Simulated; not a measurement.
Subject: the energy of the reaction as written. Reaction: 3/2 cell B → cell A. A negative value means that the right-hand side lies lower.

Cell A: a sheet of composition Si6, 6 atoms, square cell of 5.57 Å (31.0 Å²), symmetry P-42₁m, 2.0 Å thick under 15 Å of vacuum, in-plane vectors relaxed; planes from bottom to top: Si2 × 3; a model cell; spin state with PBE: run without spin, k-point mesh 6×6×1.
```xyz
6
Lattice="5.5717 0.0000 0.0000 0.0000 5.5717 0.0000 0.0000 0.0000 17.0032" Properties=species:S:1:pos:R:3 pbc="T T T"
Si     0.0000     0.0000     8.5016
Si     2.7859     2.7859     8.5016
Si     0.7905     3.5764     9.4830
Si     4.7812     1.9953     9.4830
Si     1.9953     0.7905     7.5202
Si     3.5764     4.7812     7.5202
```

Cell B: a sheet of composition Si4, 4 atoms, square cell of 5.44 Å (29.5 Å²), symmetry P4/mmm, 0.0 Å thick under 17 Å of vacuum, in-plane vectors relaxed; planes from bottom to top: Si4, all atoms in one plane; a model cell; spin state with PBE: run without spin, k-point mesh 6×6×1.
```yaml
crystal:
  lattice:
    - [5.43534, 0.00000, 0.00000]
    - [0.00000, 5.43534, 0.00000]
    - [0.00000, 0.00000, 16.82080]
  atoms:
    - { symbol: Si, position: [0.79569, 0.50000, 0.50003] }
    - { symbol: Si, position: [0.20431, 0.50000, 0.50003] }
    - { symbol: Si, position: [0.50000, 0.79569, 0.49997] }
    - { symbol: Si, position: [0.50000, 0.20431, 0.49997] }
```

Computed with an electronic-structure code (plane waves, PAW), its PAW set soft_1, cutoff 420 eV, 500 eV for r2SCAN. The structures are at rest with PBE; other levels are single points on them. Neutral cells; Fermi-Dirac smearing of at most 0.05 eV in the solids, energies taken to zero width. The lattices are those relaxed with PBE, so at other levels the solids can be strained, which adds to the spread. A dispersion term (D3(BJ), or D4 for r2SCAN) was computed beside these levels and is taken off wherever the name lacks it. Nuclei at rest; no vibrational terms. Cells are local rest points, mostly with their start's symmetry. The cells' k-point meshes differ in density, so the last digit is unsettled. Cell A has symmetry P-42₁m and got no random move, so less symmetric positions, which may lie lower, weren't tried. Cell B started buckled, with symmetry P-4m2, and relaxed to a flat sheet (P4/mmm). It got no random move, so positions less symmetric than that start, which may lie lower, weren't tried.

Question: Estimate the value that r2SCAN returns for this input.

Answer: -0.90 eV, for 3/2 cell B → cell A.

Question: How does the value move with the functional?

Answer: 
```csv
Level,value (eV),less r2SCAN
PBE,-0.90,0.00
```

The levels span only 0.00 eV, too little to tell them apart.

The program is a code for electronic structure.
